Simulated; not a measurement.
Given:

```xyz
1
Lattice="0.0000 2.0770 2.0770 2.0770 0.0000 2.0770 2.0770 2.0770 0.0000" Properties=species:S:1:pos:R:3 pbc="T T T"
Li     0.0000     0.0000     0.0000
```

The numbers are results of PBEsol, DFPT electron-phonon coupling, linearised Boltzmann equation (plane waves, PAW, scalar-relativistic), not measurements. Condition of this run: hydrostatic pressure 2 GPa (the target of the relaxation). Cell: relaxed with this functional, without spin-orbit coupling, then loaded as said.

### Question
Predict the intrinsic resistivity at 300 K.

### Answer
11.0 μΩ·cm.

### Question
And the electrons' mean free path at that temperature?

### Answer
8.8 nm, weighted by the current that each state carries. Wires not much wider than this gain resistivity from their walls.

A metal at this level (no band gap). Only scattering by harmonic phonons is included (no impurities, grain boundaries, electron-electron scattering or thermal expansion). Spin-orbit coupling is left out. Halving the electron mesh (36x36x36) moves the resistivity by up to 2 % at 300 K, the mean free path by up to 7 %. Smearing 0.20 eV; phonons on a 6x6x6 q mesh, which this run doesn't test.

Li under load (space group Fm-3m) is not the form stable at room temperature and pressure; it is a metastable, high-pressure, high- or low-temperature or hypothetical form.
